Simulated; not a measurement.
A structure of Al-slab on ZrN(111), Zr-ended-slab (a run towards one local minimum of the spacing) (the planes next to the gap being Zr below and Al above; layers strained to one cell) off equilibrium:

```yaml
crystal:
  lattice:
    - [5.55964, 0.00000, 0.00000]
    - [-2.77982, 4.81479, 0.00000]
    - [0.00000, 0.00000, 35.39000]
  atoms:
    - { symbol: Zr, position: [0.33333, 0.33333, 0.25431] }
    - { symbol: Zr, position: [0.66667, 0.00000, 0.25431] }
    - { symbol: Zr, position: [0.00000, 0.66667, 0.25431] }
    - { symbol: N, position: [0.33333, 0.00000, 0.29167] }
    - { symbol: N, position: [0.66667, 0.66667, 0.29167] }
    - { symbol: N, position: [0.00000, 0.33333, 0.29167] }
    - { symbol: Zr, position: [0.00000, 0.00000, 0.32903] }
    - { symbol: Zr, position: [0.33333, 0.66667, 0.32903] }
    - { symbol: Zr, position: [0.66667, 0.33333, 0.32903] }
    - { symbol: N, position: [0.33333, 0.33333, 0.36639] }
    - { symbol: N, position: [0.66667, 0.00000, 0.36639] }
    - { symbol: N, position: [0.00000, 0.66667, 0.36639] }
    - { symbol: Zr, position: [0.33333, 0.00000, 0.40374] }
    - { symbol: Zr, position: [0.66667, 0.66667, 0.40374] }
    - { symbol: Zr, position: [0.00000, 0.33333, 0.40374] }
    - { symbol: N, position: [0.00000, 0.00000, 0.44110] }
    - { symbol: N, position: [0.33333, 0.66667, 0.44110] }
    - { symbol: N, position: [0.66667, 0.33333, 0.44110] }
    - { symbol: Zr, position: [0.33333, 0.33333, 0.47846] }
    - { symbol: Zr, position: [0.66667, 0.00000, 0.47846] }
    - { symbol: Zr, position: [0.00000, 0.66667, 0.47846] }
    - { symbol: Al, position: [0.33333, 0.16667, 0.54895] }
    - { symbol: Al, position: [0.33333, 0.66667, 0.54895] }
    - { symbol: Al, position: [0.83333, 0.16667, 0.54895] }
    - { symbol: Al, position: [0.83333, 0.66667, 0.54895] }
    - { symbol: Al, position: [0.16667, 0.83333, 0.61453] }
    - { symbol: Al, position: [0.16667, 0.33333, 0.61453] }
    - { symbol: Al, position: [0.66667, 0.83333, 0.61453] }
    - { symbol: Al, position: [0.66667, 0.33333, 0.61453] }
    - { symbol: Al, position: [0.00000, 0.00000, 0.68011] }
    - { symbol: Al, position: [0.00000, 0.50000, 0.68011] }
    - { symbol: Al, position: [0.50000, 0.00000, 0.68011] }
    - { symbol: Al, position: [0.50000, 0.50000, 0.68011] }
    - { symbol: Al, position: [0.33333, 0.16667, 0.74570] }
    - { symbol: Al, position: [0.33333, 0.66667, 0.74570] }
    - { symbol: Al, position: [0.83333, 0.16667, 0.74570] }
    - { symbol: Al, position: [0.83333, 0.66667, 0.74570] }
```

Level of theory: PBE+D3(BJ) (plane waves to 420 eV, PAW). Spin–orbit coupling is left out. Its k-point mesh 7×7×1, Fermi–Dirac width 0.05 eV. A dipole correction is on.

Problem. What forces act on the atoms (eV/Å, in the order given)?

Solution. 
```json
[
 {"atom": "Zr1", "Fx": "0.001", "Fy": "-0.004", "Fz": "0.833"},
 {"atom": "Zr2", "Fx": "0.002", "Fy": "0.003", "Fz": "0.833"},
 {"atom": "Zr3", "Fx": "-0.004", "Fy": "0.001", "Fz": "0.833"},
 {"atom": "N4", "Fx": "0.003", "Fy": "-0.006", "Fz": "-0.176"},
 {"atom": "N5", "Fx": "-0.007", "Fy": "0.001", "Fz": "-0.176"},
 {"atom": "N6", "Fx": "0.004", "Fy": "0.005", "Fz": "-0.176"},
 {"atom": "Zr7", "Fx": "0.000", "Fy": "0.000", "Fz": "-1.148"},
 {"atom": "Zr8", "Fx": "0.000", "Fy": "0.000", "Fz": "-1.139"},
 {"atom": "Zr9", "Fx": "0.000", "Fy": "0.000", "Fz": "-1.149"},
 {"atom": "N10", "Fx": "0.000", "Fy": "0.006", "Fz": "0.013"},
 {"atom": "N11", "Fx": "-0.006", "Fy": "-0.003", "Fz": "0.013"},
 {"atom": "N12", "Fx": "0.005", "Fy": "-0.004", "Fz": "0.013"},
 {"atom": "Zr13", "Fx": "0.015", "Fy": "-0.029", "Fz": "1.136"},
 {"atom": "Zr14", "Fx": "-0.033", "Fy": "0.002", "Fz": "1.136"},
 {"atom": "Zr15", "Fx": "0.018", "Fy": "0.027", "Fz": "1.136"},
 {"atom": "N16", "Fx": "0.000", "Fy": "0.000", "Fz": "0.022"},
 {"atom": "N17", "Fx": "0.000", "Fy": "0.000", "Fz": "-0.153"},
 {"atom": "N18", "Fx": "0.000", "Fy": "0.000", "Fz": "0.060"},
 {"atom": "Zr19", "Fx": "-0.446", "Fy": "0.742", "Fz": "-1.058"},
 {"atom": "Zr20", "Fx": "-0.419", "Fy": "-0.757", "Fz": "-1.058"},
 {"atom": "Zr21", "Fx": "0.865", "Fy": "0.015", "Fz": "-1.058"},
 {"atom": "Al22", "Fx": "0.545", "Fy": "-0.718", "Fz": "0.636"},
 {"atom": "Al23", "Fx": "0.000", "Fy": "0.000", "Fz": "-0.658"},
 {"atom": "Al24", "Fx": "0.350", "Fy": "0.831", "Fz": "0.636"},
 {"atom": "Al25", "Fx": "-0.895", "Fy": "-0.112", "Fz": "0.636"},
 {"atom": "Al26", "Fx": "0.036", "Fy": "0.103", "Fz": "-0.054"},
 {"atom": "Al27", "Fx": "-0.107", "Fy": "-0.020", "Fz": "-0.054"},
 {"atom": "Al28", "Fx": "0.071", "Fy": "-0.083", "Fz": "-0.054"},
 {"atom": "Al29", "Fx": "0.000", "Fy": "0.000", "Fz": "-0.172"},
 {"atom": "Al30", "Fx": "0.000", "Fy": "0.000", "Fz": "-0.109"},
 {"atom": "Al31", "Fx": "0.042", "Fy": "-0.035", "Fz": "-0.098"},
 {"atom": "Al32", "Fx": "-0.051", "Fy": "-0.018", "Fz": "-0.098"},
 {"atom": "Al33", "Fx": "0.010", "Fy": "0.054", "Fz": "-0.098"},
 {"atom": "Al34", "Fx": "0.021", "Fy": "-0.004", "Fz": "0.192"},
 {"atom": "Al35", "Fx": "0.000", "Fy": "0.000", "Fz": "0.179"},
 {"atom": "Al36", "Fx": "-0.007", "Fy": "0.020", "Fz": "0.192"},
 {"atom": "Al37", "Fx": "-0.014", "Fy": "-0.016", "Fz": "0.192"}
]
```
